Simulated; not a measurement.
**A computed series for Ge: alloy series**

The reference is Ge in the diamond structure (space group Fd-3m, No. 227; a = 5.762 Å).

The other end (x = 1) is Sn in the diamond structure (space group Fd-3m, No. 227): 36.85 Å³/atom, gap zero.

Sn replaces a fraction x of Ge; each row is one arrangement (x, atoms in the cell, starting space group or random), fully relaxed.

Level of theory: plane-wave PAW DFT at the PBE level (unnamed code 420 eV), scalar-relativistic without spin-orbit coupling.

```
Sn fraction x           volume per atom (Å³/atom)
----------------------  -------------------------
0                                          23.909
0.333 (P-3m1, 6 atoms)                     28.142
0.375 (Amm2, 8 atoms)                      28.545
0.5 (P3m1, 6 atoms)                        30.276
0.5 (C2/m, 8 atoms)                        29.936
0.625 (Pm, 8 atoms)                        31.647
0.625 (Cm, 8 atoms)                        31.618
0.667 (P-3m1, 6 atoms)                          ?
0.75 (Cm, 8 atoms)                         33.322
1                                          36.854
```

Task: Fit V(x) = (1 − x) V(0) + x V(1) − b x(1 − x) with the ends held (b = 0 is Vegard's rule) to the rows shown and predict the withheld row.

Result: Least squares on the printed values gives b = 1.16 Å³/atom, against 32.543 Å³/atom from the straight line alone (largest residual 0.184 Å³/atom); this predicts 32.286 Å³/atom, and the run gives 32.576 Å³/atom, 0.290 higher.

Each cell is one ordered arrangement of few atoms, which overstates ordering effects compared with a random alloy. No phonon test of stability was made. The final runs are not spin-polarised. A zero or small gap of Ge and Sn5Ge3 can be the functional's error rather than a property of the material.
